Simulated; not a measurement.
Checking a run of the unnamed code on a (101) slab of LiCl (cut from a parent of space group no. 225; 16 atoms in the cell). The aim is a self-consistent single point with DFT, PBE, plane waves, PAW files.

Input as run:

Unnamed-code input:
```yaml
crystal:
  lattice:
    - [5.054243, 0.000000, 0.000000]
    - [0.000000, 7.147779, 0.000000]
    - [0.000000, 0.000000, 21.392700]
  atoms:
    - { symbol: Li, position: [0.000000, 0.446429, 0.457988] }
    - { symbol: Li, position: [0.500000, 0.196429, 0.373959] }
    - { symbol: Li, position: [0.000000, 0.946429, 0.457988] }
    - { symbol: Li, position: [0.500000, 0.696429, 0.373959] }
    - { symbol: Li, position: [0.000000, 0.946429, 0.626041] }
    - { symbol: Li, position: [0.500000, 0.696429, 0.542012] }
    - { symbol: Li, position: [0.000000, 0.446429, 0.626041] }
    - { symbol: Li, position: [0.500000, 0.196429, 0.542012] }
    - { symbol: Cl, position: [0.000000, 0.696429, 0.373959] }
    - { symbol: Cl, position: [0.500000, 0.946429, 0.457988] }
    - { symbol: Cl, position: [0.000000, 0.196429, 0.373959] }
    - { symbol: Cl, position: [0.500000, 0.446429, 0.457988] }
    - { symbol: Cl, position: [0.000000, 0.196429, 0.542012] }
    - { symbol: Cl, position: [0.500000, 0.446429, 0.626041] }
    - { symbol: Cl, position: [0.000000, 0.696429, 0.542012] }
    - { symbol: Cl, position: [0.500000, 0.946429, 0.626041] }
basis:
  ecutwfc: 40
kpoints:
  mp_grid: { grid: [4, 3, 1] }
hamiltonian:
  xc: pbe
  pseudopotentials: { paw: { folder: ./paw }, kind: paw }
scf:
  occupations: { method: methfessel_paxton, width: 0.1 }
output:
  forces: true
  eigenvalues: true
  stress: true
```

Log, with long lists cut:

```
WARN basis.ecutwfc = 40 eV is below the records' recommended cutoff, and the density's cutoff is lower with it unless basis.ecutrho_ratio is high enough to …
WARN dft: RAYON_NUM_THREADS=1 ignored (pool sized by the plan → 1); use --threads N
Pseudopotentials: kind: paw
Pseudopotential: Li, paw, valence charge 3
Pseudopotential: Cl, paw, valence charge 7
Crystal: 16 atoms, lattice volume = 772.846 Å³
Basis set: ecut = 40 eV, 461 PW (Γ), exchange–correlation on 24×30×90 points (8 copies of the dense FFT grid, shifted against one another)
Bands: 56, of which v1, the nominal top of the filled ones, is band 40 counted from 1 (39 counted from 0)
Symmetry: 16 space group operations
Space group: Pmmn (ITA 59), of the structure as read, at distance tolerance 9.2e-5 Å
k-points: 6 of 12
Initial density: superposition of atomic densities (neutral atoms: chi_scale 0, normalization atom)
Initial wavefunctions: pseudopotential atomic-orbital guess
Eigensolver: davidson
Functional: x = pbe(κ = 0.804, μ = 0.2195149727645171), c = pbe(β = 0.06672455060314922)
SCF iter   1: F=—  HF=-9881.529568 eV  |F-HF|=—  |Δ(HF+E_count)|=         —  Δρ=1.57e-1  dr2=2.11e2  ethr=3.10e-3  ⟨swp⟩=12.5  Hψ=2036  notcnv=0
all-band conjugate gradients solve this SCF's bands
preconditioner: auto → Resta (q_TF=auto, 1.869 Å⁻¹)
   [... lines left out ...]
SCF iter  14: F=—  HF=-9740.246812 eV  |F-HF|=—  |Δ(HF+E_count)|=   8.96e-6  S|Δr|=    0.00e0  Δρ=7.78e-6  dr2=1.42e-6  ethr=7.64e-9  ⟨swp⟩=2.2  Hψ=449  notcnv=0  defer=65
SCF iter  15: F=—  HF=-9740.246812 eV  |F-HF|=—  |Δ(HF+E_count)|=   2.23e-7  S|Δr|=    0.00e0  Δρ=2.34e-6  dr2=1.24e-7  ethr=1.78e-9  ⟨swp⟩=2.0  Hψ=412  notcnv=0  defer=65
SCF iter  16: F=-9740.246812 eV  HF=-9740.246812 eV  |F-HF|=6.73e-10  |Δ(HF+E_count)|=   2.63e-8  S|Δr|=    0.00e0  Δρ=3.02e-7  dr2=1.50e-9  ethr=1.25e-10  ⟨swp⟩=28.3  Hψ=2483  notcnv=0
SCF 1 converged in 16 iterations: F = -9740.246812 eV  dr2 = 1.50e-9
Stability not checked (fill_not_monotonic)
Free energy (F): -9740.246812 eV
Internal energy: -9740.246812 eV  (E = F + TS)
E sigma→0 (E₀):  -9740.246812 eV
Fermi energy:    -1.098426 eV
--- Forces (eV/Å), atoms counted from 1 ---
  atom   1  Li    -0.00000000    -0.00000000    -0.45918509
  atom   2  Li     0.00000000    -0.00000000     1.46769045
  atom   3  Li    -0.00000000    -0.00000000    -0.45918509
  atom   4  Li     0.00000000    -0.00000000     1.46769045
   [... lines left out ...]
  atom  16  Cl     0.00000000     0.00000000    -0.80466966
--- Stress (GPa, compression-positive) ---
       -5.687360       0.000000       0.000000
        0.000000      -3.236270       0.000000
        0.000000       0.000000      -4.436301
  P = ⅓ Tr σ = -4.4533 GPa (-44.533 kbar)
  The stress holds the Pulay correction. Without it, at fixed plane waves, as pw.x and ABINIT print it: P = -119.7693 GPa
```

Q: Is anything amiss in this input, and did it matter?

A: The run is not sound. The fault is this: a cutoff meant in Ry typed as a bare number, read as eV. A bare number is read in the key's own unit, and eV, Ry (13.6 eV) and Ha (27.2 eV) lie far apart, so the setting ends up far from the one that was meant. To fix it, convert the value to the unit that the key expects. The run converged in 16 iterations without an error; against the sound input the free energy goes up by 35.0 eV/atom, the largest force goes from 0.551 to 1.468 eV/Å and the gap on the mesh goes from 4.478 to 4.407 eV.

The sound input it was made from differs as follows (other fixes are possible):
```diff
-basis:
-  ecutwfc: 40
```

With that input, the run converged in 8 iterations: free energy E − TS (on the zero of these files) -10300.8692 eV; top of the valence band (on the code's own zero) -3.05 eV; gap on the k-point mesh 4.48 eV; pressure averaged over the cell with its vacuum -0.12 GPa; largest force (vector length) 0.551 eV/Å (DFT, PBE, plane waves, PAW files).

On the sound input: the starting cell comes from a database of computed structures (which also holds hypothetical and non-ambient phases and stackings), without a prior relaxation at this level. The slab is cut from that crystal, and its faces are unrelaxed. Its lattice was rescaled in the plane by a random factor within 2.5 % of one. Spin polarisation is off, though cut faces can carry moments; a gap of a slab can lie between surface states.
